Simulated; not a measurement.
# C (zinc blende type) under epitaxial strain on (110)

In-plane vectors held, the normal and the atoms relaxed at PBE; strains carry about 0.1 % of mesh error. Materials are held in the type named, stable or not.

Methods: PBE (plane waves to 420 eV, PAW); r2SCAN (plane waves to 500 eV, PAW); HSE06 (plane waves to 420 eV, PAW). Geometries and values that name no level are of the first. Scalar-relativistic, without spin–orbit coupling; PBE gaps are too small against experiment. HSE06 ran on meshes of its own (8×6×8, 8×5×8); its edges and gaps are taken over the mesh and over extra points off it, mostly where PBE has its edges.

```csv
in-plane lattice of,strain a1 (%),strain a2 (%),strain along the normal (%),PBE gap (eV),HSE06 gap (eV),HSE06+SOC gap (eV)
C -2 %,-2.00,-2.00,+0.31,3.85,4.99,–
BN -3 %,-1.56,-1.56,+0.23,3.92,5.07,–
BN -1 %,+0.47,+0.47,-0.06,4.07,5.22,–
BN,+1.49,+1.49,(withheld),3.95,5.10,–
BN +1 %,+2.50,+2.50,-0.29,3.84,4.98,–
BN +3 %,+4.53,+4.53,-0.46,3.63,4.71,–
```

Problem. What belongs in the gaps?

Solution. 
- BN, strain along the normal (%): -0.18
